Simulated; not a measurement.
BeTe under load (space group Imm2), the program with PBEsol with spin-orbit coupling, rigid bands. Condition of this run: uniaxial stress along [110] of -2 GPa (compression positive) (the target of the relaxation). Band gap 1.41 eV, N_c = 8.30e18 cm⁻³ and N_v = 5.08e18 cm⁻³ at 300 K, conductivity masses along z (a = (0.03, 2.83, 2.78) Å; b = (2.83, 0.03, 2.78) Å; c = (2.86, 2.86, 0.00) Å) of 1.37 mₑ (electrons) and 0.361 mₑ (holes). Take k_BT = 0.02585 eV.

Question: Find the intrinsic carrier density and the intrinsic Fermi level.

Answer: n_i = √(N_c N_v) exp(−E_g/2k_BT) = 6.49e18 × exp(−27.27) = 9.3e6 cm⁻³. The level lies (k_BT/2) ln(N_v/N_c) = -6 meV from mid-gap (positive towards the conduction band). Each 0.1 eV added to the gap lowers n_i by a factor of 6.9.

Question: What built-in voltage has an abrupt junction with N_A = 1e16 and N_D = 1e18 cm⁻³, all dopants ionised?

Answer: V_bi = E_g/e − (k_BT/e) ln(N_c N_v/(N_A N_D)) = 1.41 − 0.02585 × 8.35 = 1.19 V, for the computed gap.

Question: A film of it is 5 nm thick, with its normal along the direction named. Estimate the confinement energies in an infinite well.

Answer: ħ²π²/(2m t²) = 0.376 eV·nm²/(m/mₑ × t²) gives 11.0 meV for electrons and 41.7 meV for holes, so the gap would widen to about 1.46 eV. Finite barriers and nonparabolic bands lower this, and with several valleys or bands the heaviest mass along the normal sets the lowest level, not this average.

Rigid bands with the computed gap; masses take one relaxation time for all states.
